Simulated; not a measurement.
## Point defects in W

The parent structure is a 12-atom supercell of W in the bcc (W type) structure (space group Im-3m, No. 229) at its relaxed geometry.

```xyz
12
Lattice="-3.1835 3.1835 3.1835 3.1835 -3.1835 3.1835 4.7753 4.7753 -1.5918" Properties=species:S:1:pos:R:3 pbc="T T T"
W      0.0000     0.0000     0.0000
W     -1.5918     1.5918     4.7753
W      1.5918    -1.5918     4.7753
W      0.0000     0.0000     3.1835
W      1.5918     1.5918     1.5918
W      3.1835     3.1835     0.0000
W      3.1835     0.0000     3.1835
W      4.7753     1.5918     1.5918
W      0.0000     3.1835     3.1835
W      1.5918     4.7753     1.5918
W      1.5918     1.5918     4.7753
W      3.1835     3.1835     3.1835
```

One neutral defect a cell, atoms relaxed at fixed cell.

The values are results of PBE (PAW; 420 eV plane waves; scalar-relativistic without spin-orbit coupling), not measurements.

```json
[
 {"change": "perfect supercell", "largest displacement of a host atom from its site in the perfect cell": "–", "pressure": "0.1 GPa"},
 {"change": "Pd on a W site (arrangement B)", "largest displacement of a host atom from its site in the perfect cell": "0.05 Å", "pressure": "-0.8 GPa"},
 {"change": "As on a W site", "largest displacement of a host atom from its site in the perfect cell": "0.03 Å", "pressure": "-1.5 GPa"},
 {"change": "Pd on a W site (arrangement A)", "largest displacement of a host atom from its site in the perfect cell": "0.05 Å", "pressure": "-0.8 GPa"}
]
```

In so small a cell the defect repeats every few ångströms: this is an ordered compound, not a dilute defect. The final runs are not spin-polarised.
